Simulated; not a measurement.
Cell of (SrSnO3)4/(NaNbO3)4 cubic perovskite (001) superlattice on SrSnO3 (SrSnO3 and NaNbO3 held in this type, which need not be the stable form; untilted, as the cell's symmetry holds it, where a distortion can lie lower; ending in P4mm with a mean c/a of 0.98, so no longer cubic), relaxed at this level with a, b, angles of the cell held:

```xyz
40
Lattice="4.1070 0.0000 0.0000 0.0000 4.1070 0.0000 0.0000 0.0000 32.2980" Properties=species:S:1:pos:R:3 pbc="T T T"
Sr     0.0000     0.0000     0.0871
O      2.0535     2.0535    -0.0056
Sn     2.0535     2.0535     2.0825
O      2.0535     0.0000     1.9851
O      0.0000     2.0535     1.9851
Sr     0.0000     0.0000     4.2314
O      2.0535     2.0535     4.1151
Sn     2.0535     2.0535     6.1965
O      2.0535     0.0000     6.1124
O      0.0000     2.0535     6.1124
Sr     0.0000     0.0000     8.3538
O      2.0535     2.0535     8.2316
Sn     2.0535     2.0535    10.3127
O      2.0535     0.0000    10.2303
O      0.0000     2.0535    10.2303
Sr     0.0000     0.0000    12.4788
O      2.0535     2.0535    12.3490
Sn     2.0535     2.0535    14.4233
O      2.0535     0.0000    14.3426
O      0.0000     2.0535    14.3426
Na     0.0000     0.0000    16.2311
O      2.0535     2.0535    16.5115
Nb     2.0535     2.0535    18.3844
O      2.0535     0.0000    18.5108
O      0.0000     2.0535    18.5108
Na     0.0000     0.0000    20.2007
O      2.0535     2.0535    20.4709
Nb     2.0535     2.0535    22.3461
O      2.0535     0.0000    22.4662
O      0.0000     2.0535    22.4662
Na     0.0000     0.0000    24.1568
O      2.0535     2.0535    24.4358
Nb     2.0535     2.0535    26.3133
O      2.0535     0.0000    26.4290
O      0.0000     2.0535    26.4290
Na     0.0000     0.0000    28.0658
O      2.0535     2.0535    28.3992
Nb     2.0535     2.0535    30.2924
O      2.0535     0.0000    30.4065
O      0.0000     2.0535    30.4065
```

Level of theory: PBE (plane waves to 420 eV, PAW). Scalar-relativistic, without spin–orbit coupling; the runs are not spin-polarised. Its k-point mesh 9×9×1, Fermi–Dirac width 0.05 eV.

Task: Give the plane-averaged electrostatic potential energy of an electron along the normal (the smooth PAW potential), about its mean over the cell.

Result: 
```
z (Å) | V (eV)
    0.000 | # -10.05
    0.299 | ##### -7.93
    0.748 | ####################### 2.05
    1.047 | ########################## 4.01
    1.495 | #################### 0.37
    1.794 | ################ -1.86
    2.093 | ################ -1.44
    2.542 | ###################### 1.75
    2.841 | ######################### 3.66
    3.290 | ########################### 4.57
    3.589 | ##################### 0.95
    4.037 | ### -8.86
    4.336 | ### -9.28
    4.635 | ############# -3.29
    5.084 | ########################## 3.75
    5.383 | ######################### 3.12
    5.832 | ################# -1.41
    6.131 | ################ -1.74
    6.430 | ################### -0.18
    6.878 | ######################### 3.41
    7.177 | ########################### 4.75
    7.626 | ######################## 2.64
    7.925 | ############ -3.99
    8.374 | ## -9.83
    8.673 | ########## -5.25
    8.972 | ###################### 1.55
    9.420 | ######################### 3.63
    9.719 | #################### 0.69
   10.168 | ################ -1.80
   10.467 | ################## -0.62
   10.766 | ###################### 1.67
   11.215 | ########################### 4.56
   11.514 | ############################ 4.89
   11.962 | ################ -1.80
   12.261 | #### -8.34
   12.710 | ####### -7.03
   13.009 | ################### -0.02
   13.308 | ########################## 3.74
   13.757 | ###################### 1.70
   14.056 | ################# -1.22
   14.504 | ################# -0.97
   14.803 | ##################### 1.10
   15.102 | ########################## 3.72
   15.551 | ############################# 5.57
   15.850 | ########################## 3.86
   16.299 | ################## -0.49
   16.598 | ##################### 1.05
   17.046 | ############################# 5.63
   17.345 | ############################## 6.13
   17.644 | ######################### 3.55
   18.093 | ######### -5.80
   18.392 | # -10.27
   18.840 | ########## -5.18
   19.140 | ####################### 2.26
   19.439 | ############################# 5.41
   19.887 | ######################### 3.15
   20.186 | ################### -0.06
   20.635 | ###################### 1.91
   20.934 | ############################ 5.09
   21.382 | ############################# 5.76
   21.682 | ####################### 2.52
   21.981 | ############ -4.12
   22.429 | # -10.43
   22.728 | ####### -6.78
   23.177 | ######################### 3.65
   23.476 | ############################# 5.54
   23.775 | ########################## 4.04
   24.223 | ################## -0.33
   24.523 | ##################### 1.14
   24.971 | ############################# 5.71
   25.270 | ############################## 6.21
   25.719 | ##################### 1.31
   26.018 | ######### -5.85
   26.317 | # -10.33
   26.765 | ########## -5.22
   27.065 | ####################### 2.16
   27.513 | ############################ 5.13
   27.812 | ######################## 2.69
   28.111 | ################### 0.01
   28.560 | ####################### 2.42
   28.859 | ############################ 5.31
   29.307 | ############################## 5.94
   29.606 | ######################## 2.77
   30.055 | ###### -7.26
   30.354 |  -10.73
   30.653 | ###### -7.54
   31.102 | ######################## 2.69
   31.401 | ########################### 4.34
   31.849 | ################# -1.36
   32.148 | #### -8.25
```
